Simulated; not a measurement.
GaN in the zinc blende structure; conventional cell a = b = c = 4.4982 Å, α = β = γ = 90.00°.

Another polymorph of this substance is known too; which is more stable was not tested here. Dynamical quadrupoles are not included, which affects long acoustic waves in this non-centrosymmetric crystal.

By how much do the lattice constants and the volume change from 300 K to 525 K (quasi-harmonic approximation, DFT at the PBEsol level), and how far does the bulk modulus soften?

a by 0.11 %, the volume by 0.34 %; B_T goes from 182 to 178 GPa. No phase change or melting is allowed for: the numbers belong to this structure as given.
